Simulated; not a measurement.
## HfSiO4 (I4₁/amd, No. 141, 12 atoms in the cell; start mp-4609): band gap by level of theory

No measured value is used here.

```csv
level (code),value (eV)
dielectric-dependent PBEsol hybrid,7.98
HSE06,7.30
PBE0,8.08
```

Computed values are for a static lattice. Spin–orbit coupling is included only where a level's name says +SOC; with heavier elements it mostly lowers gaps and can invert bands.  The dielectric-dependent PBEsol hybrid took an exact-exchange fraction of 0.250 (1/ε∞ as computed). Values are at the PBEsol cell. The program's density-functional and Hartree–Fock values are scalar-relativistic unless marked +SOC, with PAW data made under PBE.

A start named mp-… is a Materials Project structure, which need not be a measured phase.

The program is a quantum-chemistry and plane-wave code.
